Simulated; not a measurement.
Start from CaS in the rock salt structure (space group Fm-3m, No. 225; a = 5.712 Å).

Structures relaxed with DFT with PBE, PAW potentials and a 420 eV plane-wave cutoff, no SOC.

Base:

Simulated powder pattern, Cu Kα1, λ = 1.54056 Å (kinematic, ideal powder, no thermal factors, no anomalous dispersion; the 10 strongest lines at most, above 2 %, up to 2θ = 90°):

```csv
2θ (°),I/Imax (%),hkl
27.01,2.5,(111)
31.29,100,(200)
44.84,67,(220)
55.70,22,(222)
65.29,9.7,(400)
74.18,26,(420)
82.70,20,(422)
```

Now apply this change: every lattice vector is stretched by 2.00 %; the atoms relax in the strained cell.

Question: How do the reflections move or split?

Answer: 
Simulated powder pattern, Cu Kα1, λ = 1.54056 Å (kinematic, ideal powder, no thermal factors, no anomalous dispersion; the 10 strongest lines at most, above 2 %, up to 2θ = 90°):

| 2θ (°) | I/Imax (%) | hkl |
|---|---|---|
| 26.48 | 2.5 | (111) |
| 30.66 | 100 | (200) |
| 43.92 | 67 | (220) |
| 54.51 | 22 | (222) |
| 63.85 | 9.8 | (400) |
| 72.49 | 26 | (420) |
| 80.73 | 20 | (422) |

The indices refer to the base's conventional cell; one index is shown for lines that coincide.

No phonon test of stability was made.
